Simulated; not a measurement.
NaI (rock salt type) under epitaxial strain on (110)

In-plane vectors held, the normal and the atoms relaxed at PBE; strains carry about 0.1 % of mesh error. Materials are held in the type named, stable or not.

Levels used, each named beside its values: PBE (plane waves to 420 eV, PAW); r2SCAN (plane waves to 500 eV, PAW); PBE with spin-orbit coupling (plane waves to 420 eV, PAW); HSE06 (plane waves to 420 eV, PAW). Geometries and values that name no level are of the first. Values not marked SOC have no spin–orbit coupling; PBE gaps are too small against experiment. HSE06 ran on meshes of its own (5×3×4, 4×3×4, 4×3×5); its edges and gaps are taken over the mesh and over extra points off it, mostly where PBE has its edges.

```tsv
in-plane lattice of	strain a1 (%)	strain a2 (%)	strain along the normal (%)	PBE gap (eV)	HSE06 gap (eV)	HSE06+SOC gap (eV)
KCl	-2.30	-2.30	+1.85	3.54	4.57	–
BaS	-1.55	-1.55	[?]	3.56	4.58	–
PbTe	+0.60	+0.59	-0.47	3.54	4.56	–
KBr	+2.64	+2.64	-1.79	3.39	4.41	–
SrTe	+2.91	+2.91	-2.04	3.38	4.39	–
```

**Question.** What belongs in the gaps?

**Answer.** 
- BaS, strain along the normal (%): +1.21
